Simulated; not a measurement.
Starting structure for OH on the 1x1 (110) surface of bcc W, one in a 2x2 cell, started at the site 'hollow W-W-W'.

```yaml
crystal:
  lattice:
    - [5.51535, 0.00000, 0.00000]
    - [-1.83845, 5.19992, 0.00000]
    - [0.00000, 0.00000, 26.00000]
  atoms:
    - { symbol: W, position: [0.25000, 0.25000, 0.37289] }
    - { symbol: W, position: [0.25000, 0.75000, 0.37289] }
    - { symbol: W, position: [0.75000, 0.25000, 0.37289] }
    - { symbol: W, position: [0.75000, 0.75000, 0.37289] }
    - { symbol: W, position: [0.00000, 0.00000, 0.45653] }
    - { symbol: W, position: [0.00000, 0.50000, 0.45653] }
    - { symbol: W, position: [0.50000, 0.00000, 0.45653] }
    - { symbol: W, position: [0.50000, 0.50000, 0.45653] }
    - { symbol: W, position: [0.25000, 0.25000, 0.54347] }
    - { symbol: W, position: [0.25000, 0.75000, 0.54347] }
    - { symbol: W, position: [0.75000, 0.25000, 0.54347] }
    - { symbol: W, position: [0.75000, 0.75000, 0.54347] }
    - { symbol: W, position: [0.00000, 0.00000, 0.62711] }
    - { symbol: W, position: [0.00000, 0.50000, 0.62711] }
    - { symbol: W, position: [0.50000, 0.00000, 0.62711] }
    - { symbol: W, position: [0.50000, 0.50000, 0.62711] }
    - { symbol: O, position: [0.18750, 0.31250, 0.68788] }
    - { symbol: H, position: [0.28722, 0.31250, 0.71865] }
```

These are PBE (plane waves to 420 eV, PAW) values and carry that method's errors.

Model: 18-atom slab, 6.6 Å thick at the start under the adsorbate (thin: gaps and levels are the slab's own), 6x6x1 mesh, Fermi-Dirac 0.1 eV, dipole correction, 8 atoms held, the rest relaxed; no symmetry held; no spin, no spin-orbit, no U, no dispersion correction. Held atoms (counted from 1): 1, 2, 3, 4, 5, 6, 7, 8.

Problem. Which atoms move most when this structure relaxes, how far, and what energy is gained?

Solution. the energy falls by 0.45 eV. At the end it is bonded to 3 W. In PBE it is, or lies within 0.03 eV of, the lowest of the starts that converged. Moves over a fifth of the largest (Å, atoms counted from 1):

```tsv
atom	Δx	Δy	Δz
H18	-0.77	0.16	0.02
O17	-0.13	0.10	-0.15
```

Path of the relaxation:

```csv
step,E − E_final (eV),largest force component (eV/Å)
1,0.453,1.104
2,0.212,0.853
3,0.073,1.036
4,0.045,0.197
5,0.019,0.344
6,0.012,0.258
7,0.001,0.070
8,0.000,0.017
```
